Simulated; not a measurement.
H on the 1x1 (110) surface of bcc W, one in a 1x1 cell, energies for each (7.2 Å²). Energies are against ½ H2(g), without zero-point or thermal terms; each row is named by its start.

Level of theory: PBE (plane waves to 420 eV, PAW).

Model: slab of 4 W atoms (4 layers), 6.6 Å thick at the start under the adsorbate (thin: gaps and levels are the slab's own), 12x12x1 mesh, Fermi-Dirac 0.1 eV, dipole correction, 2 atoms held, the rest relaxed; each run with such symmetry as its start has; no spin, no spin-orbit, no U, no dispersion correction.

A negative adsorption energy means that the adsorbate is more stable on the surface than in its reference. Heights count from the host atoms within 0.3 Å of the top one.

```
starting site            E_ads (eV)  height (Å)  nearest host atom (Å)  bonded to  Δ work function (eV)  lateral drift (Å)
-----------------------  ----------  ----------  ---------------------  ---------  --------------------  -----------------
top W                           ___        1.74                 W 1.74          W                  1.81                0.0
hollow W-W-W                    ___         ___                 W 1.90        3 W                 -0.43                0.1
bridge W-W (span 2.8 Å)       -0.68        1.31                 W 1.90        2 W                  0.13                0.0
bridge W-W (span 3.2 Å)         ___        1.09                 W 1.93        2 W                 -0.51                0.0
```

Question: Fill in the missing entries.

Answer: 
- top W, E_ads (eV): 0.15
- hollow W-W-W, E_ads (eV): -0.73
- hollow W-W-W, height (Å): 1.10
- bridge W-W (span 3.2 Å), E_ads (eV): -0.38
